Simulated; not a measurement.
Take AlN in the wurtzite structure (space group P6_3mc, No. 186; a = 3.114 Å, c = 4.984 Å) as the base.

Computed with Kohn–Sham DFT with the PBEsol functional, run with PAW and 420 eV plane waves, without spin-orbit coupling.

For the base:

* **Band gap**: 4.09 eV
* **Width of the top valence band**: 2.41 eV
* **Gap character**: direct at Γ

Perturbation: As takes the place of N on all its sites, then cell and atoms are relaxed.

Tabulated Pauling electronegativity and covalent radius: N 3.04, 0.71 Å; As 2.18, 1.19 Å.

Problem. How does this affect the band gap, width of the top valence band and gap character?

Solution. The band gap drops by 2.459 eV to 1.64 eV; the width of the top valence band grows by 0.12 eV (2.41 eV → 2.53 eV); the gap character becomes indirect, Γ → L–M (20 % along) (base: direct at Γ).

No phonon test of stability was made. For AlAs in this form, whether it has been made was not checked. This is not the structure that AlAs has at room temperature and ambient pressure.
